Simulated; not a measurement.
Take CdSe in the zinc blende structure (space group F-43m, No. 216; a = 6.196 Å) as the base. Axes: x, y, z lie along the cube axes.

Calculations: PBE, PAW, 420 eV (no SOC).

For the base:

| Property | Value |
|---|---|
| Pressure | -0.01 GPa |

Perturbation: biaxial strain −0.50 %, plane normal [001], relaxed out of plane (Cartesian); in-plane vectors clamped, the third vector and the atoms free.

Problem. Predict the new pressure.

Solution. The pressure (mean of the normal stresses, compression positive) rises by 0.15 GPa, from -0.01 GPa to 0.14 GPa.

Problem. How does this affect the energy relative to the base?

Solution. The energy is nearly the same.

No phonon test of stability was made.
